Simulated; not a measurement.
Base system: Ag2O (space group Pn-3m, No. 224; a = 4.812 Å). Axes: x, y, z lie along the cube axes.

Computed with PBE, spin-orbit coupling left out.

Strains are applied to the cell and any free atomic positions relax.

One change was made to it. Results:

The energy grows by 1.3 meV/atom; the pressure (mean of the normal stresses, compression positive) goes from zero to -1.2 GPa.

Which change produced these results?
A) uniaxial strain ε_zz = +1.80 %
B) uniaxial strain ε_zz = +0.60 %
C) uniaxial strain ε_zz = +3.00 %

A, uniaxial strain ε_zz = +1.80 %. For comparison, the pressure in the other runs: uniaxial strain ε_zz = +0.60 % gives -0.4 GPa; uniaxial strain ε_zz = +3.00 % gives -1.9 GPa.

A case with no gap was solved on a k-mesh chosen for an insulator, which is coarse for it. No phonon test of stability was made. No Hubbard U is applied, and correlation can decide whether such a compound is a metal. All final runs are without spin polarisation.
